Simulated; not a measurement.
**Response to strain in CsPbCl3**

Take CsPbCl3 in the cubic perovskite structure (space group Pm-3m, No. 221; a = 5.736 Å) as the base. Axes: x, y, z lie along the cube axes.

Strains are applied to the cell and any free atomic positions relax.

The values are results of PBE, PAW, 420 eV (without spin-orbit coupling), not measurements.

```csv
change,band gap,shortest interatomic distance,hole mass
base,2.21 eV,2.868 Å,0.22 mₑ (at R)
uniaxial strain ε_zz = −3.00 %,2.01 eV,2.782 Å,"0.18 mₑ along z, 0.22 mₑ across (at R)"
uniaxial strain ε_zz = −2.40 %,2.05 eV,2.799 Å,"0.18 mₑ along z, 0.22 mₑ across (at R)"
uniaxial strain ε_zz = −1.80 %,2.10 eV,2.816 Å,"0.19 mₑ along z, 0.22 mₑ across (at R)"
uniaxial strain ε_zz = −1.20 %,2.14 eV,2.833 Å,"0.20 mₑ along z, 0.22 mₑ across (at R)"
uniaxial strain ε_zz = −0.60 %,(withheld),(withheld),–
```

Problem. Fill in the withheld entries from the trend.

Solution. 
- uniaxial strain ε_zz = −0.60 %, band gap: 2.17 eV
- uniaxial strain ε_zz = −0.60 %, shortest interatomic distance: 2.851 Å

Spin-orbit coupling, missing from the scalar runs, can matter with Pb. Masses are band curvatures over ±0.01 Å⁻¹ around the edge. Stability against distortions was not tested. Many cubic perovskites are stable only at high temperature; tilts and polar distortions were not tested. This is not the structure that CsPbCl3 has at room temperature and ambient pressure.
